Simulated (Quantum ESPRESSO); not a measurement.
**Quick settings and what they miss: SiC (F-43m, 2 atoms in the cell)**

Self-consistent single point.

```yaml
crystal:
  lattice:
    - [-2.16480, 0.00000, 2.16480]
    - [0.00000, 2.16480, 2.16480]
    - [-2.16480, 2.16480, 0.00000]
  atoms:
    - { symbol: Si, position: [0.25000, 0.25000, 0.25000] }
    - { symbol: C, position: [0.00000, 0.00000, 0.00000] }
```

Computed with PBEsol, SSSP 1.1.2 efficiency (PBE) pseudopotentials (plane waves; Quantum ESPRESSO 7.5).

Base settings: ecutwfc = 50 Ry; ecutrho = 400 Ry; occupations = smearing; smearing = gauss; degauss = 0.0036749 Ry; input_dft = pbesol; potentials = {Si: Si.pbe-n-rrkjus_psl.1.0.0.UPF, C: C.pbe-n-kjpaw_psl.1.0.0.UPF}; K_POINTS = automatic 11 11 11 0 0 0; conv_thr = 1e-08 Ry; mixing_beta = 0.3.

Tight run (finer mesh or higher cutoff; not a proven limit): ecutwfc: 50 Ry → 70 Ry; ecutrho: 400 Ry → 560 Ry; conv_thr: 1e-08 Ry → 7.3e-11 Ry; K_POINTS: automatic 11 11 11 0 0 0 → automatic 15 15 15 0 0 0. It gave top of the valence band (on the code's own zero) 9.66 eV; gap on the k-point mesh 1.28 eV; pressure 4.92 GPa.

Quick runs, as changes from the base:
- A: the base itself
- B: ecutwfc: 50 Ry → 25 Ry; ecutrho: 400 Ry → 200 Ry; K_POINTS: automatic 11 11 11 0 0 0 → automatic 2 2 2 0 0 0
- C: ecutwfc: 50 Ry → 32 Ry; ecutrho: 400 Ry → 160 Ry; input_dft: pbesol → default; pseudopotentials: {Si: Si.pbe-n-rrkjus_psl.1.0.0.UPF, C: C.pbe-n-kjpaw_psl.1.0.0.UPF} → {Si: si_lda_v1.uspp.F.UPF, C: c_lda_v1.2.uspp.F.UPF}; K_POINTS: automatic 11 11 11 0 0 0 → automatic 2 2 2 0 0 0 [LDA (PZ)]
- D: ecutwfc: 50 Ry → 30 Ry; ecutrho: 400 Ry → 240 Ry; K_POINTS: automatic 11 11 11 0 0 0 → automatic 3 3 3 0 0 0
- E: ecutwfc: 50 Ry → 30 Ry; ecutrho: 400 Ry → 240 Ry; smearing: gauss → mp; degauss: 0.0036749 Ry → 0.0147 Ry; K_POINTS: automatic 11 11 11 0 0 0 → automatic 1 1 1 1 1 1
- F: ecutwfc: 50 Ry → 25 Ry; ecutrho: 400 Ry → 200 Ry; smearing: gauss → mp; degauss: 0.0036749 Ry → 0.0099958 Ry; K_POINTS: automatic 11 11 11 0 0 0 → automatic 8 8 8 0 0 0

Dashes: energy of C, another energy zero; gap of E, left out as unsure on this mesh or at this smearing.

Gaps are read on each run's own mesh, which may miss the band edges.

† marks runs with another functional, U, potentials or spin treatment: their distance from the tight run is not a convergence error alone.

The count of work is k-points × plane waves × bands × iterations; it is no time. 

The starting cell comes from a database of computed structures (which also holds hypothetical and non-ambient phases and stackings), without a prior relaxation at this level. Its lattice was rescaled by a random factor within 2.5 % of one. In the base run, with a pressure of about 5 GPa the cell is away from its equilibrium volume at this level.

```tsv
run	energy less tight (meV/atom)	pressure less tight (GPa)	gap on the mesh less tight (eV)	count of work / tight
A	2.8	0.03	0.046	0.24
B	1500.7	-1.45	-0.594	0.0040
C†	–	3.64	-0.485	0.0066
D	324.5	-2.48	1.075	0.0076
E	1233.8	1.94	–	0.0019
F	177.6	-8.96	-0.122	0.039
```

Among the runs at the tight run's level, the energy misses run from 2.8 to 1500.7 meV/atom.

Left out of this page: 1 run of the series outside the window shown, repeating another row's setting, or not comparable.
